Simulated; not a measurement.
Consider PbSe in the rock salt structure (space group Fm-3m, No. 225; a = 6.2177 Å).

Computed with PBE (PAW, no SOC), earlier PAW set.

One change was made to it. Results:

The volume per atom falls by 1.06 Å³, from 30.05 Å³ to 28.99 Å³; the band gap drops by 0.11 eV (0.44 eV → 0.33 eV).

Problem. Which change produced these results?
(A) pressure 60 GPa
(B) pressure 4.2 GPa
(C) pressure −1 GPa
(D) pressure 18 GPa
(E) pressure 1.8 GPa

Solution. E, pressure 1.8 GPa. For comparison, the band gap in the other runs: pressure 18 GPa gives zero; pressure 4.2 GPa gives 0.19 eV; pressure 60 GPa gives zero; pressure −1 GPa gives 0.50 eV.

A case with no gap was solved on a k-mesh chosen for an insulator, which is coarse for it. With Pb present, leaving out spin-orbit coupling can change the band edges. Load acts through the strain it causes; cell and atoms are relaxed under it. Stability against distortions was not tested. No other phases were tried under pressure. The final runs are not spin-polarised. Gaps under 0.05 eV, about the width of the smearing, are given as zero. The zero or small gap of PbSe under pressure 18 GPa, PbSe under pressure 4.2 GPa and PbSe under pressure 60 GPa can change with the level of theory.
